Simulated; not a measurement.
Take Cs2AgBiBr6 (space group Fm-3m, No. 225; a = 10.996 Å) as the base. Axes: x, y, z lie along the cube axes.

Structures relaxed with LDA, no spin-orbit coupling.

Base:

Simulated powder pattern, Mo Kα, λ = 0.71073 Å (kinematic, ideal powder, no thermal factors, no anomalous dispersion; the 10 strongest lines at most, above 2 %, up to 2θ = 40°):

| 2θ (°) | I/Imax (%) | hkl |
|---|---|---|
| 7.41 | 22 | (200) |
| 10.49 | 69 | (220) |
| 12.86 | 32 | (222) |
| 14.85 | 100 | (400) |
| 18.22 | 35 | (422) |
| 21.07 | 78 | (440) |
| 25.88 | 29 | (444) |
| 27.99 | 21 | (642) |
| 33.60 | 38 | (840) |
| 36.92 | 28 | (844) |

After one change:

Simulated powder pattern, Mo Kα, λ = 0.71073 Å (kinematic, ideal powder, no thermal factors, no anomalous dispersion; the 10 strongest lines at most, above 2 %, up to 2θ = 40°):

```json
[
 {"2θ (°)": "10.45", "I/Imax (%)": "70"},
 {"2θ (°)": "10.49", "I/Imax (%)": "35"},
 {"2θ (°)": "12.82", "I/Imax (%)": "48"},
 {"2θ (°)": "14.74", "I/Imax (%)": "51"},
 {"2θ (°)": "14.85", "I/Imax (%)": "100"},
 {"2θ (°)": "18.20", "I/Imax (%)": "35"},
 {"2θ (°)": "20.99", "I/Imax (%)": "79"},
 {"2θ (°)": "21.07", "I/Imax (%)": "39"},
 {"2θ (°)": "25.81", "I/Imax (%)": "43"},
 {"2θ (°)": "36.87", "I/Imax (%)": "28"}
]
```

### Question
Which change produced these results?
(A) uniaxial strain ε_zz = +2.25 %
(B) uniaxial strain ε_zz = +3.00 %
(C) uniaxial strain ε_zz = +1.50 %
(D) uniaxial strain ε_zz = +0.75 %

### Answer
D, uniaxial strain ε_zz = +0.75 %. Its volume per atom is 33.49 Å³ against 33.24 Å³, and its space group is I4/mmm (No. 139).

No phonon test of stability was made.
